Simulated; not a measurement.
Starting structure for the (100) surface of rock-salt TaC, Mg on half the Ta sites of the top plane, c(2x2) (bottom of the slab: a bare face, its two planes held).

```yaml
crystal:
  lattice:
    - [3.16473, 3.16473, 0.00000]
    - [-3.16473, 3.16473, 0.00000]
    - [0.00000, 0.00000, 27.50000]
  atoms:
    - { symbol: C, position: [0.00000, 0.00000, 0.29815] }
    - { symbol: C, position: [0.50000, 0.50000, 0.29815] }
    - { symbol: Ta, position: [0.50000, 0.00000, 0.29815] }
    - { symbol: Ta, position: [0.00000, 0.50000, 0.29815] }
    - { symbol: C, position: [0.50000, 0.00000, 0.37952] }
    - { symbol: C, position: [0.00000, 0.50000, 0.37952] }
    - { symbol: Ta, position: [0.00000, 0.00000, 0.37952] }
    - { symbol: Ta, position: [0.50000, 0.50000, 0.37952] }
    - { symbol: C, position: [0.00000, 0.00000, 0.46089] }
    - { symbol: C, position: [0.50000, 0.50000, 0.46089] }
    - { symbol: Ta, position: [0.50000, 0.00000, 0.46089] }
    - { symbol: Ta, position: [0.00000, 0.50000, 0.46089] }
    - { symbol: C, position: [0.50000, 0.00000, 0.54227] }
    - { symbol: C, position: [0.00000, 0.50000, 0.54227] }
    - { symbol: Ta, position: [0.00000, 0.00000, 0.54227] }
    - { symbol: Ta, position: [0.50000, 0.50000, 0.54227] }
    - { symbol: C, position: [0.00000, 0.00000, 0.62364] }
    - { symbol: C, position: [0.50000, 0.50000, 0.62364] }
    - { symbol: Ta, position: [0.50000, 0.00000, 0.62364] }
    - { symbol: Ta, position: [0.00000, 0.50000, 0.62364] }
    - { symbol: C, position: [0.50000, 0.00000, 0.70185] }
    - { symbol: C, position: [0.00000, 0.50000, 0.70185] }
    - { symbol: Mg, position: [0.00000, 0.00000, 0.70185] }
    - { symbol: Ta, position: [0.50000, 0.50000, 0.70185] }
```

All values below come from PBE (plane waves to 420 eV, PAW).

Slab: 24 atoms, 11.1 Å thick at the start; k 9x9x1, smearing 0.1 eV, dipole-corrected; 8 atoms held, the rest relaxed; symmetry of the start imposed; no spin, no spin-orbit, no U. Held atoms (counted from 1): 1, 2, 3, 4, 5, 6, 7, 8.

### Question
Which atoms move most when this structure relaxes, how far, and what energy is gained?

### Answer
the energy falls by 0.28 eV. It is one candidate, not shown to be the stable structure of the face. Moves over a fifth of the largest (Å, atoms counted from 1):

| atom | Δx | Δy | Δz |
|---|---|---|---|
| Mg23 | 0.00 | 0.00 | 0.22 |
| C21 | 0.00 | 0.00 | 0.08 |
| C22 | 0.00 | 0.00 | 0.08 |
| C17 | 0.00 | 0.00 | -0.06 |
| Ta19 | 0.00 | 0.00 | 0.06 |
| Ta20 | 0.00 | 0.00 | 0.06 |
| Ta16 | 0.00 | 0.00 | 0.05 |

Path of the relaxation:

```json
[
 {"step": "1", "E − E_final (eV)": "0.283", "largest force component (eV/Å)": "1.899"},
 {"step": "2", "E − E_final (eV)": "0.168", "largest force component (eV/Å)": "2.108"},
 {"step": "3", "E − E_final (eV)": "0.013", "largest force component (eV/Å)": "0.306"},
 {"step": "4", "E − E_final (eV)": "0.012", "largest force component (eV/Å)": "0.222"},
 {"step": "5", "E − E_final (eV)": "0.000", "largest force component (eV/Å)": "0.039"},
 {"step": "6", "E − E_final (eV)": "0.000", "largest force component (eV/Å)": "0.006"}
]
```
